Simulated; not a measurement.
Unnamed-code run on Ca₂ZnN₂ (I4/mmm, 5 atoms in the cell): self-consistent single point.

Method of the run: PBEsol, default PAW files made with PBE (plane waves; the unnamed code).

```xyz
5
Lattice="-1.7896 1.7896 6.2757 1.7896 -1.7896 6.2757 1.7896 1.7896 -6.2757" Properties=species:S:1:pos:R:3 pbc="T T T"
Ca     0.0000     0.0000     8.3198
Ca     0.0000     0.0000     4.2316
Zn     0.0000     0.0000     0.0000
N      0.0000     0.0000    10.7230
N      0.0000     0.0000     1.8284
```

Reference input (self-consistent single point, DFT, HSE06, plane waves, default PAW files made with PBE): basis.ecutwfc = 420 eV; kpoints.mp_grid.grid = 5 5 5; hamiltonian.xc = hse06; hamiltonian.pseudopotentials = {kind: paw} (the program's default PAW files); scf.occupations.method = fixed. This run's input differs from it in these lines:

Unnamed-code input:
```diff
@@ -18,3 +18,3 @@
 hamiltonian:
-  xc: hse06
+  xc: pbesol
   pseudopotentials:
```

Output, abridged:

```
SCF iter   1: F=—  HF=-7629.276899 eV  |F-HF|=—  |Δ(HF+E_count)|=         —  Δρ=1.09e-2  dr2=1.14e-1  ethr=1.77e-3  ⟨swp⟩=4.4  Hψ=1873  notcnv=0  defer=44
all-band conjugate gradients solve this SCF's bands
preconditioner: auto → Resta (q_TF=auto, 2.448 Å⁻¹)
SCF iter   2: F=—  HF=-7629.252323 eV  |F-HF|=—  |Δ(HF+E_count)|=   2.46e-2  Δρ=2.89e-3  dr2=7.24e-3  ethr=2.71e-4  ⟨swp⟩=2.0  Hψ=878  notcnv=0  defer=52
   [... lines left out ...]
SCF iter   5: F=—  HF=-7629.250810 eV  |F-HF|=—  |Δ(HF+E_count)|=   9.21e-5  Δρ=1.72e-4  dr2=1.30e-5  ethr=5.79e-7  ⟨swp⟩=2.0  Hψ=682  notcnv=0  defer=42
SCF iter   6: F=—  HF=-7629.250782 eV  |F-HF|=—  |Δ(HF+E_count)|=   2.74e-5  Δρ=5.57e-5  dr2=2.62e-6  ethr=3.08e-8  ⟨swp⟩=2.1  Hψ=669  notcnv=0  defer=21
SCF iter   7: F=—  HF=-7629.250783 eV  |F-HF|=—  |Δ(HF+E_count)|=   9.39e-7  Δρ=1.32e-5  dr2=1.12e-7  ethr=6.23e-9  ⟨swp⟩=2.0  Hψ=561  notcnv=0  defer=21
SCF iter   8: F=-7629.250783 eV  HF=-7629.250783 eV  |F-HF|=5.60e-10  |Δ(HF+E_count)|=   7.65e-8  Δρ=2.96e-6  dr2=6.87e-9  ethr=2.38e-10  ⟨swp⟩=10.7  Hψ=2719  notcnv=0
SCF 1 converged in 8 iterations: F = -7629.250783 eV  dr2 = 6.87e-9
Free energy (F): -7629.250783 eV
Internal energy: -7629.250783 eV  (E = F + TS)
E sigma→0 (E₀):  -7629.250783 eV
Fermi energy:    8.085004 eV
--- Forces (eV/Å), atoms counted from 1 ---
  atom   1  Ca     0.00000000     0.00000000     0.08706207
  atom   2  Ca    -0.00000000     0.00000000    -0.08706207
  atom   3  Zn     0.00000000    -0.00000000    -0.00000000
  atom   4  N     -0.00000000    -0.00000000     0.01509661
  atom   5  N      0.00000000     0.00000000    -0.01509661
--- Stress (GPa, compression-positive) ---
       -2.185828      -0.000000       0.000000
       -0.000000      -2.185828      -0.000000
        0.000000      -0.000000      -3.183286
  P = ⅓ Tr σ = -2.5183 GPa (-25.183 kbar)
  The stress holds the Pulay correction. Without it, at fixed plane waves, as pw.x and ABINIT print it: P = -2.7786 GPa
```

The run converged in 8 iterations. Against the reference run the pressure goes from -0.25 to -2.52 GPa, the largest force goes from 0.194 to 0.087 eV/Å and the gap on the mesh goes from 1.793 to 0.876 eV.

The starting cell comes from a database of computed structures (which also holds hypothetical and non-ambient phases and stackings), without a prior relaxation at this level. Its lattice was rescaled by a random factor within 2.5 % of one. The unnamed code's pressure includes its estimate of the finite-basis (Pulay) stress.
